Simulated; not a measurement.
### Question
Name crystals whose electron conductivity mass lies between 0.136 and 0.21 mₑ and whose band gap lies between 0.78 and 1.22 eV, by PBEsol, rigid bands run with an electronic-structure code.

### Answer
Many crystals can fit; among those computed here:
- CdIn$_{2}$O$_{4}$ (Fd-3m): 0.170 mₑ, 0.97 eV
- SnO₂ (P4_2/mnm): 0.190 mₑ, 0.92 eV
- ZnInGaO₄ (R3m, an ordered model cell; in the real crystal Ga and Zn share their sites at random): 0.20 mₑ, 1.17 eV

Masses are for dilute carriers at 300 K, harmonic means over directions unless an axis is named. Spin-orbit coupling is left out.

Formula and space group known from diffraction (Crystallography Open Database), not checked to be the room-temperature form: CdIn2O4 (Fd-3m).
